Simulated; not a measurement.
Reference: Cu (Fm-3m), PBEsol, rigid bands (plane waves, PAW, scalar-relativistic); axes and stresses refer to this cell.

```xyz
1
Lattice="0.0000 1.7822 1.7822 1.7822 0.0000 1.7822 1.7822 1.7822 0.0000" Properties=species:S:1:pos:R:3 pbc="T T T"
Cu     0.0000     0.0000     0.0000
```

* **density of states at the Fermi level per atom**: 0.30 states/eV
* **root-mean-square Fermi velocity**: 10.9 ×10⁵ m/s
* **resistivity times mean free path**: 6.5 ×10⁻¹⁶ Ω·m²

```csv
Change,density of states at the Fermi level per atom,root-mean-square Fermi velocity,resistivity times mean free path
biaxial stress xx = yy = -1 GPa (compression positive),0.30 states/eV,10.9 ×10⁵ m/s,6.5 ×10⁻¹⁶ Ω·m²
biaxial stress xx = yy = -2 GPa (compression positive),0.30 states/eV,10.9 ×10⁵ m/s,6.5 ×10⁻¹⁶ Ω·m²
biaxial stress xx = yy = 2 GPa (compression positive),0.30 states/eV,[?],[?]
hydrostatic pressure 2 GPa,[?],11.0 ×10⁵ m/s,6.5 ×10⁻¹⁶ Ω·m²
hydrostatic pressure 5 GPa,0.29 states/eV,11.0 ×10⁵ m/s,[?]
uniaxial stress along [111] of -2 GPa (compression positive),0.30 states/eV,10.9 ×10⁵ m/s,6.5 ×10⁻¹⁶ Ω·m²
```

Q: What belongs in the gaps?

A: 
- biaxial stress xx = yy = 2 GPa (compression positive), root-mean-square Fermi velocity: 10.9 ×10⁵ m/s
- biaxial stress xx = yy = 2 GPa (compression positive), resistivity times mean free path: 6.5 ×10⁻¹⁶ Ω·m²
- hydrostatic pressure 2 GPa, density of states at the Fermi level per atom: 0.30 states/eV
- hydrostatic pressure 5 GPa, resistivity times mean free path: 6.4 ×10⁻¹⁶ Ω·m²

Metals at this level; values at 300 K, both spins, means over directions. As a rough test of the mesh, the Fermi surface's area from every second k point differs by up to 3 %. The product of resistivity and mean free path takes one path for all states. Spin-orbit coupling is left out unless a row names it. Stresses and pressures are the targets of the relaxation.  The structure type is held under load, also where the real crystal would transform.
